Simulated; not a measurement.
**Response to strain in LiNbO3**

Take ilmenite-type LiNbO$_{3}$ (space group R-3, No. 148), not the familiar ferroelectric R3c phase, as the base.

```yaml
crystal:
  lattice:
    - [2.59760, 1.49972, 4.72631]
    - [-2.59760, 1.49972, 4.72631]
    - [0.00000, -2.99945, 4.72631]
  atoms:
    - { symbol: Li, position: [0.35682, 0.35682, 0.35682] }
    - { symbol: Li, position: [0.64318, 0.64318, 0.64318] }
    - { symbol: Nb, position: [0.14446, 0.14446, 0.14446] }
    - { symbol: Nb, position: [0.85554, 0.85554, 0.85554] }
    - { symbol: O, position: [0.21570, 0.56109, 0.95688] }
    - { symbol: O, position: [0.78430, 0.43891, 0.04312] }
    - { symbol: O, position: [0.56109, 0.95688, 0.21570] }
    - { symbol: O, position: [0.43891, 0.04312, 0.78430] }
    - { symbol: O, position: [0.95688, 0.21570, 0.56109] }
    - { symbol: O, position: [0.04312, 0.78430, 0.43891] }
```

Cartesian axes are those of the cell as printed.

Strains are applied to the cell and any free atomic positions relax; under biaxial strain the out-of-plane vector relaxes too, while under uniaxial strain the other cell strains are held at zero.

Computed with DFT with PBEsol, PAW potentials and a 420 eV plane-wave cutoff, scalar-relativistic without spin-orbit coupling.

Notes on the quantities. energy relative to the base: free energy F. The biaxial run uses a different choice of primitive vectors, so its k coordinates can't be compared directly with those of the other rows.

```json
[
 {"case": "base", "energy relative to the base": "0 meV/atom", "band gap": "3.98 eV", "gap character": "direct at k = (1/4, 1/4, -1/4) in the run's primitive reciprocal basis"},
 {"case": "biaxial strain +1.41 %, plane normal [001], relaxed out of plane", "energy relative to the base": "+4.3 meV/atom", "band gap": "3.95 eV", "gap character": "direct at k = (0, -1/2, 3/8) in the run's primitive reciprocal basis"},
 {"case": "isotropic strain +0.94 %", "energy relative to the base": "+2.5 meV/atom", "band gap": "3.98 eV", "gap character": "direct at k = (1/4, 1/4, -1/4) in the run's primitive reciprocal basis"},
 {"case": "uniaxial strain ε_xx = −3.22 %", "energy relative to the base": "?", "band gap": "?", "gap character": "indirect, k = (1/4, 1/4, -1/4) in the run's primitive reciprocal basis → R"}
]
```

Question: Estimate the withheld energy and band gap.

Answer: 
- uniaxial strain ε_xx = −3.22 %, energy relative to the base: +8.1 meV/atom
- uniaxial strain ε_xx = −3.22 %, band gap: 3.89 eV

Stability against distortions was not tested. Labels are those of the standard path for the cell's own space group.
